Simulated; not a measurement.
**Point defects in PbTiO3**

The parent structure is a 20-atom supercell of PbTiO3 (space group P4mm, No. 99) at its relaxed geometry.

```
PbTiO3
1.0
    3.83842    -3.83842    -4.78436
   -3.83842     3.83842    -4.78436
    3.83842     3.83842     4.78436
Ti Pb O
4 4 12
Direct
  0.50941   0.50941   0.50000
  0.00941   0.00941   0.50000
  0.00941   0.50941   0.00000
  0.50941   0.00941   0.00000
  0.47991   0.47991   0.00000
  0.97991   0.97991   0.00000
  0.97991   0.47991   0.50000
  0.47991   0.97991   0.50000
  0.32758   0.32758   0.50000
  0.82758   0.82758   0.50000
  0.82758   0.32758   0.00000
  0.32758   0.82758   0.00000
  0.56505   0.31505   0.25000
  0.06505   0.81505   0.25000
  0.06505   0.31505   0.75000
  0.56505   0.81505   0.75000
  0.31505   0.56505   0.25000
  0.81505   0.06505   0.25000
  0.81505   0.56505   0.75000
  0.31505   0.06505   0.75000
```

One neutral defect a cell, atoms relaxed at fixed cell.

Level of theory: Kohn–Sham DFT with the PBE functional, run with PAW and 420 eV plane waves, spin-orbit coupling left out, earlier PAW set.

```csv
case,total moment of the cell,gap of the supercell,pressure,largest displacement of a host atom from its site in the perfect cell
perfect supercell,–,1.98 eV,0.0 GPa,–
"Pb on a Ti site (antisite), symmetric start",0.0 μB,1.19 eV,4.6 GPa,0.37 Å
"Ti on a Pb site (antisite), symmetric start",1.3 μB,zero,-0.2 GPa,0.09 Å
Li interstitial (started 1.92 Å from the nearest host atom),0.2 μB,zero,2.4 GPa,0.55 Å
"O vacancy, symmetric start",0.0 μB,0.37 eV,-0.8 GPa,0.13 Å
```

The magnetic state is the one reached from the starting moments; the real material's order can differ, and small cells can't hold many antiferromagnetic ones. In so small a cell the defect repeats every few ångströms: this is an ordered compound, not a dilute defect. The mesh was chosen for an insulator and is coarse for the gapless case. Defects with a symmetric start kept the site's symmetry and may sit on a saddle; the others started slightly shaken. Spin-orbit coupling, missing from the scalar runs, can matter with Pb. Starting moments died away, wholly or in part, for Pb on a Ti site (antisite) and O vacancy; another magnetic solution may exist. No Hubbard U is applied, and correlation can decide whether such a compound is a metal. Spin-polarised in the final run: Pb on a Ti site (antisite), Ti on a Pb site (antisite), Li interstitial (started 1.92 Å from the nearest host atom) and O vacancy; the other runs are not.
